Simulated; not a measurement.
Start of a relaxation of antimonene on antimonene (antimonene a predicted or substrate-bound sheet, here free):

```yaml
crystal:
  lattice:
    - [4.06908, 0.00000, 0.00000]
    - [-2.03454, 3.52392, 0.00000]
    - [0.00000, 0.00000, 24.63000]
  atoms:
    - { symbol: Sb, position: [0.33333, 0.66667, 0.36541] }
    - { symbol: Sb, position: [0.66667, 0.33333, 0.43199] }
    - { symbol: Sb, position: [0.66667, 0.33333, 0.56801] }
    - { symbol: Sb, position: [0.00000, 0.00000, 0.63459] }
```

Computed with PBE (plane waves to 420 eV, PAW). No spin–orbit coupling. Its k-point mesh 9×9×1, Fermi–Dirac width 0.01 eV. A dipole correction is on.

Without a dispersion term the force test is met over a range of spacings. Held fixed: the whole cell; free forces relaxed under 0.012 eV/Å.

Problem. What does it relax into, and how much energy is released?

Solution. The energy falls by 0.238 eV, and the end has space group P-3m1, which the start had and the run cannot lower; the largest move of an atom within the cell is 0.779 Å (Sb4).

```yaml
crystal:
  lattice:
    - [4.06908, 0.00000, 0.00000]
    - [-2.03454, 3.52392, 0.00000]
    - [0.00000, 0.00000, 24.63000]
  atoms:
    - { symbol: Sb, position: [0.33333, 0.66667, 0.33378] }
    - { symbol: Sb, position: [0.66667, 0.33333, 0.40093] }
    - { symbol: Sb, position: [0.66667, 0.33333, 0.59907] }
    - { symbol: Sb, position: [0.00000, 0.00000, 0.66622] }
```
